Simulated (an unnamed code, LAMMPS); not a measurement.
**Crystalline Si, 1728 atoms, one frame of classical dynamics at 1400 K, cell scaled from the potential's lattice parameter to the PBE one and held**

Cell 32.82 × 32.82 × 32.82 Å, Si1728, 1728 atoms. Prepared with LAMMPS with modified Tersoff potential of Kumagai et al. (Si.tersoff.mod): 30 ps at 1400 K at fixed volume, last frame. 

All values below come from PBE, support functions at accuracy medium on the grid of 420 eV (PAW; the unnamed code).

Basis: localised support functions (accuracy medium) on a full density matrix. k-points: zone centre alone; occupations: Fermi-Dirac, 0.12 eV; spin polarisation not allowed. Spin-orbit coupling is left out.

```
Quantity                                                                                                                                              Result
------------------------------------------------------------------------------------------------------  ----------------------------------------------------
energy of this one frame (with the electrons' smearing term) over the static perfect crystal, per atom                                         0.158 eV/atom
electronic character of the cell                                                                                            no gap resolved at this smearing
coordination (neighbours within 2.734 Å)                                                                                         1.7 % 3-fold, 98.3 % 4-fold
Si-Si bonds, mean ± spread                                                                                                                   2.384 ± 0.105 Å
bond angles, mean ± spread                                                                                                                     109.2° ± 7.1°
pressure (static part)                                                                                                                              0.45 GPa
cost of the final run                                                                                   very roughly 7 core-hours, 14 SCF iterations, 34 GiB
```
